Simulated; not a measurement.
**A self-consistent single point of Mn₃Ge (I4mm, 4 atoms in the cell) with the unnamed code**

Method: PBEsol, default PAW files made with PBE (plane waves; the unnamed code).

This input was run:

Unnamed-code input:
```yaml
# Mn3Ge
crystal:
  lattice:
    - [0.000000, 2.873788, 2.873788]
    - [2.873788, 0.000000, 2.873788]
    - [2.873788, 2.873788, 0.000000]
  atoms:
    - { symbol: Mn, position_ang: [1.436894, 1.436894, 1.436894], spin: 4.0 }
    - { symbol: Mn, position_ang: [4.310682, 4.310682, 4.310682], spin: 4.0 }
    - { symbol: Mn, position_ang: [2.873788, 2.873788, 2.923786], spin: 4.0 }
    - { symbol: Ge, position_ang: [0.000000, 0.000000, 0.000000] }
basis:
  ecutwfc: 420.0
kpoints:
  mp_grid: { grid: [8, 8, 8] }
hamiltonian:
  xc: pbesol
  pseudopotentials: { kind: paw }
magnetization:
  spin_polarized: true
scf:
  occupations: { method: fermi_dirac, width: 0.1 }
output:
  forces: true
  eigenvalues: true
  stress: true
```

Output (repeated stretches shortened):

```
WARN dft: RAYON_NUM_THREADS=1 ignored (pool sized by the plan → 1); use --threads N
Pseudopotentials: kind: paw
Pseudopotential: Mn, paw, valence charge 15
Pseudopotential: Ge, paw, valence charge 14
Crystal: 4 atoms, lattice volume = 47.467 Å³
Basis set: ecut = 420 eV, 941 PW (Γ), exchange–correlation on 60×60×60 points (8 copies of the dense FFT grid, shifted against one another)
Bands: 43, of which v1, the nominal top of the filled ones, is band 30 counted from 1 (29 counted from 0)
Symmetry: 8 space group operations
Space group: I4mm (ITA 107), of the structure as read, at distance tolerance 3.6e-5 Å
Magnetic group: BNS 107.227 (UNI 887), of the structure as read, at distance tolerance 3.6e-5 Å
k-points: 59 of 512 (time reversal used)
PAW frozen core: Mn, regenerated for the run's functional, and the local potential with it
PAW frozen core: Ge, regenerated for the run's functional, and the local potential with it
Initial density: superposition of atomic densities (chi_scale 0.1, normalization cell)
Starting moments: Σ|m| = 12 μB on 3 of 4 sites
Initial wavefunctions: pseudopotential atomic-orbital guess
Eigensolver: davidson
Functional: x = pbesol(κ = 0.804, μ = 0.12345679012345678), c = pbesol(β = 0.046)
SCF iter   1: F=—  HF=-15864.497524 eV  |F-HF|=—  |Δ(HF+E_count)|=         —  Δρ=3.22e-1 (↑3.22e-1 ↓2.08e-1)  dr2=5.91e0  dr2_m=3.01e1  M=2.941 μB ∫|m|=3.072 μB  β_m=0.30  ethr=3.10e-3  ⟨swp⟩=5.4  Hψ=16517  notcnv=0  defer=20
Mixer restart at iter 1: flushing history
all-band conjugate gradients solve this SCF's bands
preconditioner: auto → Kerker (q_TF=auto, 2.829 Å⁻¹)
spin=Collinear: Kerker preconditioning applied to the charge; magnetization (m = ρ↑ − ρ↓) channel mixes plain (no charge-response kernel on spin).
SCF iter   2: F=—  HF=-15859.474476 eV  |F-HF|=—  |Δ(HF+E_count)|=    5.02e0  Δρ=1.88e-1 (↑1.88e-1 ↓1.64e-1)  dr2=6.54e-1  dr2_m=1.33e1  M=3.188 μB ∫|m|=3.329 μB  β_m=0.56  ethr=3.10e-3  ⟨swp⟩=2.7  Hψ=9097  notcnv=0  defer=260
SCF iter   3: F=—  HF=-15860.301470 eV  |F-HF|=—  |Δ(HF+E_count)|=   8.27e-1  Δρ=6.45e-2 (↑6.45e-2 ↓5.15e-2)  dr2=1.47e-1  dr2_m=1.43e0  M=2.633 μB ∫|m|=2.729 μB  β_m=0.63  ethr=1.11e-3  ⟨swp⟩=3.4  Hψ=10125  notcnv=0  defer=260
SCF iter   4: F=—  HF=-15860.431890 eV  |F-HF|=—  |Δ(HF+E_count)|=   1.30e-1  Δρ=5.39e-2 (↑4.01e-2 ↓5.39e-2)  dr2=1.91e-1  dr2_m=9.49e-1  M=1.671 μB ∫|m|=2.842 μB  β_m=0.82  ethr=2.49e-4  ⟨swp⟩=2.0  Hψ=9687  notcnv=0  defer=270
SCF iter   5: F=—  HF=-15860.352026 eV  |F-HF|=—  |Δ(HF+E_count)|=   7.99e-2  Δρ=3.63e-2 (↑3.63e-2 ↓3.56e-2)  dr2=1.22e-2  dr2_m=5.57e-1  M=1.169 μB ∫|m|=3.907 μB  β_m=0.91  ethr=2.49e-4  ⟨swp⟩=2.1  Hψ=7362  notcnv=0  defer=262
SCF iter   6: F=—  HF=-15860.411838 eV  |F-HF|=—  |Δ(HF+E_count)|=   5.98e-2  Δρ=2.44e-2 (↑2.34e-2 ↓2.44e-2)  dr2=2.09e-1  dr2_m=1.85e-1  M=1.085 μB ∫|m|=4.141 μB  β_m=0.72  ethr=2.08e-5  ⟨swp⟩=2.5  Hψ=10770  notcnv=0  defer=265
SCF iter   7: F=—  HF=-15860.376229 eV  |F-HF|=—  |Δ(HF+E_count)|=   3.56e-2  Δρ=2.16e-2 (↑2.06e-2 ↓2.16e-2)  dr2=2.37e-3  dr2_m=1.93e-1  M=1.083 μB ∫|m|=4.309 μB  β_m=0.66  ethr=2.08e-5  ⟨swp⟩=2.5  Hψ=10320  notcnv=0  defer=265
   [... 2 lines left out ...]
SCF iter  10: F=—  HF=-15860.358215 eV  |F-HF|=—  |Δ(HF+E_count)|=   3.32e-5  Δρ=9.34e-4 (↑6.64e-4 ↓9.34e-4)  dr2=4.38e-5  dr2_m=2.74e-4  M=1.046 μB ∫|m|=4.525 μB  β_m=0.80  ethr=3.81e-7  ⟨swp⟩=2.0  Hψ=6369  notcnv=0  defer=257
SCF iter  11: F=—  HF=-15860.358191 eV  |F-HF|=—  |Δ(HF+E_count)|=   2.47e-5  Δρ=1.70e-4 (↑6.46e-5 ↓1.70e-4)  dr2=4.46e-6  dr2_m=5.68e-6  M=1.045 μB ∫|m|=4.533 μB  β_m=0.90  ethr=7.42e-8  ⟨swp⟩=2.4  Hψ=8112  notcnv=0  defer=257
SCF iter  12: F=—  HF=-15860.358189 eV  |F-HF|=—  |Δ(HF+E_count)|=   1.39e-6  Δρ=6.52e-5 (↑6.52e-5 ↓2.31e-5)  dr2=2.17e-6  dr2_m=4.74e-7  M=1.045 μB ∫|m|=4.531 μB  β_m=0.95  ethr=7.56e-9  ⟨swp⟩=1.7  Hψ=6340  notcnv=0  defer=257
SCF iter  13: F=—  HF=-15860.358189 eV  |F-HF|=—  |Δ(HF+E_count)|=   2.31e-7  Δρ=1.59e-5 (↑1.37e-5 ↓1.59e-5)  dr2=3.97e-7  dr2_m=1.65e-9  M=1.045 μB ∫|m|=4.531 μB  β_m=0.84  ethr=3.68e-9  ⟨swp⟩=1.9  Hψ=5732  notcnv=0  defer=257
SCF iter  14: F=—  HF=-15860.358189 eV  |F-HF|=—  |Δ(HF+E_count)|=   5.75e-8  Δρ=3.71e-6 (↑3.34e-6 ↓3.71e-6)  dr2=1.39e-8  dr2_m=4.94e-10  M=1.045 μB ∫|m|=4.531 μB  β_m=0.86  ethr=6.72e-10  ⟨swp⟩=2.3  Hψ=6755  notcnv=0  defer=257
SCF iter  15: F=-15860.358189 eV  HF=-15860.358189 eV  |F-HF|=1.24e-8  |Δ(HF+E_count)|=   1.00e-9  Δρ=2.76e-6 (↑2.76e-6 ↓2.48e-6)  dr2=1.35e-8  dr2_m=5.98e-11  M=1.045 μB ∫|m|=4.531 μB  ethr=2.35e-11  ⟨swp⟩=7.2  Hψ=18893  notcnv=0
SCF 1 converged in 15 iterations: F = -15860.358189 eV  dr2 = 1.35e-8
WARN: the starting moments were not kept: 2 of 3 ended reversed and 1 kept their direction, counting a site from 0.1 μB …
SCF converged after 15 iterations
Magnetization: 1.0449 μB (30.0224 up, 28.9776 down)
Absolute magnetization: 4.5273 μB (∫|ρ↑−ρ↓|, with the PAW one-centre terms)
Spin contamination: 1.3782 ħ² per cell (⟨S²⟩ above its minimum at these occupations)
Per-site moments (μB): [-0.8183, -0.8183, 2.5790, 0.0384]
Free energy (F): -15860.358189 eV
Harris-Foulkes:  -15860.358189 eV  (|F-HF|=1.24e-8)
Internal energy: -15860.261639 eV  (E = F + TS)
E sigma→0 (E₀):  -15860.309914 eV
Entropy (-TS):   -0.096551 eV (-24.138 meV/atom)
Fermi energy:    18.431313 eV
--- Per-component energies (eV) ---
  E_band       = -563.524113
  E_kinetic    = 1039.866760
  E_local      = -6768.786259  (includes V_loc(G=0)·N_el)
  E_nonlocal   = 1147.090053
  E_hartree    = 2866.912493
  E_xc         = -419.378184
  E_vxc        = -507.809858  (∫ρ·V_xc dr)
  E_paw        = -5790.450958  (= ΣΔE_a)
  E_vpaw       = -1207.709816  (= ΣTr[D̂ρ^β])
  E_aug_tail   = 0.000259  (compensation charges beyond the density's cutoff)
  E_ewald      = -7936.942690
  E_core_change = 1.426887  (= ΣΔE_core)
  E_smearing   = -0.096551  (= −TS)
  E_closure    = -0.000000  (closes the sum)
  Σ components = -15860.358189   (vs F -15860.358189, Δ=0.00e0)
--- Forces (eV/Å), atoms counted from 1 ---
  atom   1  Mn    -0.00000000    -0.00000000     0.11181154
  atom   2  Mn     0.00000000     0.00000000     0.11181154
  atom   3  Mn     0.00000000     0.00000000    -0.30432329
  atom   4  Ge     0.00000000     0.00000000     0.08070701
  max |Σ_I F_I| component: 6.79e-6 eV/Å
--- Stress (GPa, compression-positive) ---
       -8.277969       0.000000      -0.000000
        0.000000      -8.277969       0.000000
       -0.000000       0.000000      -8.296331
  P = ⅓ Tr σ = -8.2841 GPa (-82.841 kbar)
  The stress holds the Pulay correction. Without it, at fixed plane waves, as pw.x and ABINIT print it: P = -8.3314 GPa
--- Band table (eV; the first three rows and the last of 118) ---
  k-point 0 ↑: bands = ["-61.8528", "-59.8552", "-59.8317", "-30.7421", "-30.7402", "-30.7402", "-28.8089", "-28.8089", "-28.8067", "-28.7145", "-28.7145", "-28.7140", "-5.9214", "-5.9214", "-5.9214", "-5.9019", "-5.9018", "6.6068", "14.5862", [...]
  k-point 1 ↑: bands = ["-61.8525", "-59.8544", "-59.8327", "-30.7429", "-30.7409", "-30.7402", "-28.8052", "-28.8049", "-28.8014", "-28.7208", "-28.7175", "-28.7172", "-5.9219", "-5.9212", "-5.9212", "-5.9014", "-5.9013", "6.8041", "14.2701", [...]
  k-point 2 ↑: bands = ["-61.8519", "-59.8523", "-59.8355", "-30.7445", "-30.7427", "-30.7404", "-28.7950", "-28.7946", "-28.7883", "-28.7362", "-28.7262", "-28.7261", "-5.9232", "-5.9208", "-5.9207", "-5.9002", "-5.9001", "7.3574", "13.3944", [...]
  k-point 58 ↓: bands = ["-60.7259", "-60.7174", "-58.9968", "-29.7008", "-29.7008", "-29.6884", "-29.5779", "-29.5779", "-29.5710", "-27.9403", "-27.9084", "-27.9084", "-5.9208", "-5.9097", "-5.9097", "-5.8880", "-5.8811", "8.9459", "12.1795", [...]
```

The run converged in 15 iterations.

The starting cell comes from a database of computed structures (which also holds hypothetical and non-ambient phases and stackings), without a prior relaxation at this level. Its lattice was rescaled by up to half a per cent. One Mn atom was moved a little off its site on purpose, which lowers the symmetry from the cubic Fm-3m of the parent structure to I4mm. The magnetic order is the one reached from the typed start; others were not searched systematically. The start was ferromagnetic, but two of the three Mn moments reversed, so the result is ferrimagnetic. With a pressure of about -8 GPa the cell is away from its equilibrium volume at this level. The unnamed code's pressure includes its estimate of the finite-basis (Pulay) stress.

Cost on one core of a shared machine: roughly 40 s.
